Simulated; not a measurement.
Cu3N, alloy series

Base system: Cu$_{3}$N (space group Pm-3m, No. 221).

```cif
data_Cu3N
_chemical_formula_sum 'N1 Cu3'
_space_group_name_H-M_alt 'P 1'
_space_group_IT_number 1
_cell_length_a 3.76491
_cell_length_b 3.76491
_cell_length_c 3.76491
_cell_angle_alpha 90.000
_cell_angle_beta 90.000
_cell_angle_gamma 90.000
loop_
_space_group_symop_operation_xyz
  'x, y, z'
loop_
_atom_site_label
_atom_site_type_symbol
_atom_site_fract_x
_atom_site_fract_y
_atom_site_fract_z
_atom_site_occupancy
N1 N 0.00000 0.00000 0.00000 1
Cu1 Cu 0.50000 0.00000 0.00000 1
Cu2 Cu 0.00000 0.00000 0.50000 1
Cu3 Cu 0.00000 0.50000 0.00000 1
```

The other end (x = 1) is Ga$_{3}$N (space group Pm-3m, No. 221; a hypothetical phase, not in the database extracts checked): 19.65 Å³/atom, gap zero; this end may not be an ambient phase.

Ga replaces a fraction x of Cu; each row is one arrangement (x, atoms in the cell, starting space group or random), fully relaxed.

Computed with Kohn–Sham DFT with the PBEsol functional, run with PAW and 420 eV plane waves, no spin-orbit coupling.

Notes on the quantities. mixing energy: to 0.01 eV only: unlike meshes or grids; against an end that may be hypothetical.

```
variant                         mixing energy  volume per atom
------------------------------  -------------  ---------------
base                                        –         13.34 Å³
x(Ga) = 0.167, 8 atoms, P4/mmm  +0.07 eV/atom         14.28 Å³
x(Ga) = 0.333, 8 atoms, Pmma              ___              ___
x(Ga) = 0.333, 8 atoms, Pmm2    -0.13 eV/atom         15.18 Å³
x(Ga) = 0.5, 8 atoms, Cmmm      -0.24 eV/atom         15.22 Å³
x(Ga) = 0.5, 8 atoms, Pmmm      +0.02 eV/atom         17.66 Å³
x(Ga) = 0.5, 8 atoms, R-3m      -0.01 eV/atom         16.45 Å³
x(Ga) = 0.667, 4 atoms, P4/mmm  +0.01 eV/atom         17.95 Å³
```

### Question
Some entries are withheld; estimate them.

### Answer

- x(Ga) = 0.333, 8 atoms, Pmma, mixing energy: -0.05 eV/atom
- x(Ga) = 0.333, 8 atoms, Pmma, volume per atom: 15.72 Å³

These are small ordered cells, not random alloys; other orderings at the same x differ. Stability against distortions was not tested. All final runs are without spin polarisation. Ga3Cu3N2 has a high density of states at the Fermi level and may be magnetic at this level. Under x(Ga) = 0.333, 8 atoms, Pmma, x(Ga) = 0.333, 8 atoms, Pmm2 and x(Ga) = 0.5, 8 atoms, Cmmm and more the cell changed shape so far that it is another structure. Gaps under 0.05 eV, about the width of the smearing, are given as zero. A zero or small gap of Cu3N and GaCu2N can be the functional's error rather than a property of the material.
